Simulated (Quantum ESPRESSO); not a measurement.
## A self-consistent single point of Hf₂HC (R-3m, 4 atoms in the cell) with Quantum ESPRESSO

Method: PBEsol, GBRV 1.5 ultrasoft (PBESOL) pseudopotentials (plane waves; Quantum ESPRESSO).

This input was run:

```fortran
&control
  calculation = 'scf',
  prefix = 'scf',
  outdir = './work',
  pseudo_dir = './',
  tprnfor = .true.,
  tstress = .true.,
/
&system
  ibrav = 0,
  nat = 4,
  ntyp = 3,
  ecutwfc = 40,
  ecutrho = 320,
  occupations = 'smearing',
  smearing = 'gauss',
  degauss = 0.0073499,
/
&electrons
  conv_thr = 1e-10,
/
ATOMIC_SPECIES
Hf   178.4900  hf_pbesol_v1.uspp.F.UPF
H      1.0080  h_pbesol_v1.4.uspp.F.UPF
C     12.0110  c_pbesol_v1.2.uspp.F.UPF
CELL_PARAMETERS angstrom
   1.645645072     0.950113625     5.178413000
  -1.645645072     0.950113625     5.178413000
   0.000000000    -1.900227250     5.178413000
ATOMIC_POSITIONS crystal
Hf    0.755447000    0.755447000    0.755447000
Hf    0.244553000    0.244553000    0.244553000
H     0.000000000    0.000000000    0.000000000
C     0.500000000    0.500000000    0.500000000
K_POINTS automatic
11 11 11  0 0 0
```

The program printed (abridged):

```
     Message from routine setup:
     using ibrav=0 with symmetry is DISCOURAGED, use correct ibrav instead
     G-vector sticks info
     --------------------
     sticks:   dense  smooth     PW     G-vecs:    dense   smooth      PW
     Sum        1573     789    273                31801    11217    2231

     bravais-lattice index     =            0
     lattice parameter (alat)  =      10.4238  a.u.
     unit-cell volume          =     327.8357 (a.u.)^3
     number of atoms/cell      =            4
     number of atomic types    =            3
     number of electrons       =        29.00
     number of Kohn-Sham states=           19
     kinetic-energy cutoff     =      40.0000  Ry
     charge density cutoff     =     320.0000  Ry
     scf convergence threshold =      1.0E-10
     mixing beta               =       0.7000
     number of iterations used =            8  plain     mixing
     Exchange-correlation= SLA  PW   PSX  PSC
                           (   1   4  10   8   0   0   0)

     crystal axes: (cart. coord. in units of alat)
               a(1) = (   0.298338   0.172245   0.938790 )
               a(2) = (  -0.298338   0.172245   0.938790 )
               a(3) = (   0.000000  -0.344490   0.938790 )

     reciprocal axes: (cart. coord. in units 2 pi/alat)
               b(1) = (  1.675954  0.967613  0.355067 )
               b(2) = ( -1.675954  0.967613  0.355067 )
               b(3) = (  0.000000 -1.935225  0.355067 )

     ./hf_pbesol_v1.uspp.F.UPF
     Pseudo is Ultrasoft + core correction, Zval = 12.0
     Using radial grid of  921 points,  8 beta functions with:
     Q(r) pseudized with  6 coefficients,  rinner =    1.200   1.200   1.200
                                                       1.200   1.200   1.200
                                                       1.200

     ./h_pbesol_v1.4.uspp.F.UPF
     Pseudo is Ultrasoft, Zval =  1.0
     Using radial grid of  615 points,  2 beta functions with:
     Q(r) pseudized with  8 coefficients,  rinner =    0.700

     ./c_pbesol_v1.2.uspp.F.UPF
     Pseudo is Ultrasoft + core correction, Zval =  4.0
     Using radial grid of  721 points,  4 beta functions with:
     Q(r) pseudized with  8 coefficients,  rinner =    1.100   1.100   1.100

     atomic species   valence    mass     pseudopotential
     Hf               12.00   178.49000     Hf( 1.00)
     H                 1.00     1.00800     H ( 1.00)
     C                 4.00    12.01100     C ( 1.00)

     12 Sym. Ops., with inversion, found

   Cartesian axes

     site n.     atom                  positions (alat units)
         1        Hf     tau(   1) = (   0.0000000   0.0000000   2.1276178  )
         2        Hf     tau(   2) = (   0.0000000   0.0000000   0.6887516  )
         3        H      tau(   3) = (   0.0000000   0.0000000   0.0000000  )
         4        C      tau(   4) = (   0.0000000   0.0000000   1.4081847  )

     number of k points=   146  Gaussian smearing, width (Ry)=  0.0073

     Number of k-points >= 100: set verbosity='high' to print them.

     Dense  grid:    31801 G-vectors     FFT dimensions: (  60,  60,  60)

     Smooth grid:    11217 G-vectors     FFT dimensions: (  45,  45,  45)

     Initial potential from superposition of free atoms

     starting charge      24.9999, renormalised to      29.0000

     negative rho (up, down):  2.505E-01 0.000E+00

     Self-consistent Calculation

     iteration #  1     ecut=    40.00 Ry     beta= 0.70
     Davidson diagonalization with overlap
     ethr =  1.00E-02,  avg # of iterations =  2.2

     negative rho (up, down):  2.144E-01 0.000E+00

     total energy              =    -328.41909433 Ry
     estimated scf accuracy    <       4.60250136 Ry

     iteration #  2     ecut=    40.00 Ry     beta= 0.70
     Davidson diagonalization with overlap
     ethr =  1.00E-02,  avg # of iterations =  3.4

     negative rho (up, down):  2.202E-01 0.000E+00

     total energy              =    -329.39203826 Ry
     estimated scf accuracy    <       1.94097052 Ry

     iteration #  3     ecut=    40.00 Ry     beta= 0.70
     Davidson diagonalization with overlap
     ethr =  6.69E-03,  avg # of iterations =  2.6

     negative rho (up, down):  2.227E-01 0.000E+00

     total energy              =    -329.79314069 Ry
     estimated scf accuracy    <       0.46457086 Ry

   [... 5 blocks of this kind left out ...]

     iteration #  9     ecut=    40.00 Ry     beta= 0.70
     Davidson diagonalization with overlap
     ethr =  8.06E-11,  avg # of iterations =  2.6

     negative rho (up, down):  2.259E-01 0.000E+00

     total energy              =    -329.90772021 Ry
     estimated scf accuracy    <          7.4E-10 Ry

     iteration # 10     ecut=    40.00 Ry     beta= 0.70
     Davidson diagonalization with overlap
     ethr =  2.55E-12,  avg # of iterations =  3.6

     negative rho (up, down):  2.259E-01 0.000E+00

     End of self-consistent calculation

     Number of k-points >= 100: set verbosity='high' to print the bands.

     the Fermi energy is    15.2538 ev

!    total energy              =    -329.90772021 Ry
     estimated scf accuracy    <          9.1E-11 Ry
     smearing contrib. (-TS)   =      -0.00079501 Ry
     internal energy E=F+TS    =    -329.90692520 Ry

     The total energy is F=E-TS. E is the sum of the following terms:
     one-electron contribution =     -31.68721553 Ry
     hartree contribution      =      29.37550733 Ry
     xc contribution           =    -155.06927117 Ry
     ewald contribution        =    -172.52594584 Ry

     convergence has been achieved in  10 iterations

     negative rho (up, down):  2.259E-01 0.000E+00

     Forces acting on atoms (cartesian axes, Ry/au):

     atom    1 type  1   force =     0.00000000    0.00000000    0.00151426
     atom    2 type  1   force =     0.00000000    0.00000000   -0.00151426
     atom    3 type  2   force =    -0.00000000    0.00000000   -0.00000000
     atom    4 type  3   force =     0.00000000    0.00000000    0.00000000

     Total force =     0.002141     Total SCF correction =     0.000026

     negative rho (up, down):  2.259E-01 0.000E+00
          total   stress  (Ry/bohr**3)                   (kbar)     P=      -31.59
  -0.00022374   0.00000000  -0.00000000          -32.91        0.00       -0.00
   0.00000000  -0.00022374  -0.00000000            0.00      -32.91       -0.00
  -0.00000000  -0.00000000  -0.00019670           -0.00       -0.00      -28.94

   JOB DONE.
```

The run converged in 10 iterations.

The starting cell comes from a database of computed structures (which also holds hypothetical and non-ambient phases and stackings), without a prior relaxation at this level. With a pressure of about -3 GPa the cell is away from its equilibrium volume at this level.

Cost on one core of a shared machine: roughly 2 min.
